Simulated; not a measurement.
The parent structure is Hf$_{3}$N$_{4}$ (space group I-43d, No. 220).

```xyz
14
Lattice="-3.3256 3.3256 3.3256 3.3256 -3.3256 3.3256 3.3256 3.3256 -3.3256" Properties=species:S:1:pos:R:3 pbc="T T T"
Hf    -1.6628     2.4942     3.3256
Hf     0.8314     3.3256     1.6628
Hf     1.6628     0.8314     3.3256
Hf     2.4942     3.3256    -1.6628
Hf     3.3256    -1.6628     2.4942
Hf     3.3256     1.6628     0.8314
N      0.4637     3.7893    -0.4637
N      2.1265     1.1990    -1.1990
N      2.8618     2.8618     2.8618
N      1.1990    -1.1990     2.1265
N      3.7893    -0.4637     0.4637
N     -1.1990     2.1265     1.1990
N     -0.4637     0.4637     3.7893
N      1.1990     1.1990     1.1990
```

Cartesian axes are those of the cell as printed.

Computed with PBEsol, PAW, 420 eV (no SOC).

Perturbation: uniaxial strain ε_xx = +1.44 %, all other strain components held at zero; the atoms relax in the strained cell.

Problem. Predict the stress tensor and what it implies for the stiffness.

Solution. Stress of the strained cell less that of the base (GPa, compression positive):
```
  -6.14    0.00    0.00
   0.00   -1.96    0.00
   0.00    0.00   -1.96
```

Then −Δσ_ii/ε with ε = 0.0144 gives secant stiffness values (nonlinear terms included at this strain): C11 ≈ 427 GPa, C12 ≈ 136 GPa and C13 ≈ 136 GPa.

No phonon test of stability was made.
